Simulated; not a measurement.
Symmetric slabs, relaxed from ideal cuts in 1x1 cells, of elemental solids: surface energy (J/m²) by functional, in the program (plane waves, PAW). All structures are PBE's; the other columns are single points with references at the same level. No spin-orbit coupling, Hubbard U or dispersion. The rows are a random draw from the class, without slabs that broke up, higher cuts of a face and adsorbates that left their site.

| system | PBE (J/m²) | r2SCAN (J/m²) |
|---|---|---|
| hcp Os (21-32), ideal cut with outer spacing 0.56 Å | 3.86 | 4.15 |
| hcp Mg (20-23), ideal cut with outer spacing 0.18 Å | 0.70 | 0.79 |
| hcp Cd (11-23), ideal cut with outer spacing 0.59 Å | 0.36 | 0.46 |
| hcp Mg (30-31), ideal cut with outer spacing 0.45 Å | 0.63 | 0.71 |
| fcc Au (310), ideal cut with outer spacing 0.66 Å | 0.92 | 1.11 |
| tetragonal indium (302), ideal cut with outer spacing 0.51 Å | 0.32 | 0.35 |
| hcp Sc (10-12), ideal cut with outer spacing 1.28 Å | 1.35 | ? |
| hcp Be (31-42), ideal cut with outer spacing 0.17 Å | 2.18 | 2.25 |

Task: Fit a straight line y = a·x + b by least squares to the 7 complete rows (x: PBE (J/m²); y: r2SCAN (J/m²)).

Result: the means are x̄ = 1.2814 and ȳ = 1.4029; Σ(x − x̄)² = 10.123 and Σ(x − x̄)(y − ȳ) = 10.639, so a = 1.051 and b = ȳ − a·x̄ = 0.056. The largest residual is 0.097.

Task: What does the line predict for the withheld row, hcp Sc (10-12), ideal cut with outer spacing 1.28 Å, and what did the calculation give?

Result: the line gives 1.47; the calculation gave 1.46, a miss of -0.01, of the size of the fitted rows' scatter and rounding.

The program is an electronic-structure code.
